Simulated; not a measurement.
Given:

```
CELL_PARAMETERS angstrom
      0.00000     0.00000    -3.96511
     -2.05605     2.90769    -1.98256
      2.05605     2.90769    -1.98256
ATOMIC_POSITIONS crystal
  Al 0.99776 0.00224 0.00224
  As 0.75224 0.74776 0.74776
```

A single point on AlAs with a change (biaxial strain +2.42 %, plane normal [110], relaxed out of plane), its geometry relaxed with r2SCAN.

Calculations: HSE06, noncollinear with spin-orbit coupling. Γ-centred 6×6×6 mesh, Fermi–Dirac width 0.01 eV.

**Question.** Predict the band gap and valence-band top at Γ.

**Answer.** The band gap comes out as 1.88 eV. The valence-band top at Γ (three highest Kramers pairs, from the VBM) comes out as 0.00, -0.22, -0.48 eV.

Single points use the geometry relaxed with r2SCAN. HSE06 was sampled on its mesh, a few special points and the semilocal edge points, so its gap is an upper bound. No phonon test of stability was made. The cell was made from AlAs in the zinc blende structure (space group F-43m, No. 216) by this change: biaxial strain +2.42 %, plane normal [110], relaxed out of plane.
